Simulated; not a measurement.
Consider MoTe$_{2}$ in the 2H-MoS2 type structure (space group P6_3/mmc, No. 194; a = 3.497 Å, c = 13.696 Å; layered, stacked along the Cartesian z axis).

The change: a free-standing slab of 1 layer (3 atoms, 3 a layer) is cut normal to the stacking axis, with 15 Å of vacuum and the in-plane cell relaxed.

Levels (PAW): PBE-D3(BJ) (420 eV, scalar-relativistic without spin-orbit coupling); r2SCAN (500 eV, scalar-relativistic without spin-orbit coupling).

The geometry is relaxed with PBE-D3(BJ).

```
Quantity                          Result
------------------------  --------------
PBE-D3(BJ) electron mass  0.60 mₑ (at K)
PBE-D3(BJ) hole mass      0.71 mₑ (at K)
PBE-D3(BJ) band gap              1.19 eV
```

Problem. Predict the electron mass, hole mass and band gap from r2SCAN.

Solution. The electron mass (in plane) goes from 0.60 mₑ (at K) to 0.59 mₑ (at K); the hole mass (in plane) becomes 0.67 mₑ (at K) (PBE-D3(BJ): 0.71 mₑ (at K)); the band gap increases by 0.08 eV (1.19 eV → 1.27 eV).

Single points use the geometry relaxed with PBE-D3(BJ). Spin-orbit coupling, missing from the scalar runs, can matter with Te. Effective masses come from finite differences of ±0.01 Å⁻¹. No phonon test of stability was made. The program warned that a D3 coordination switch lies within reach, so dispersion energies are less smooth here.
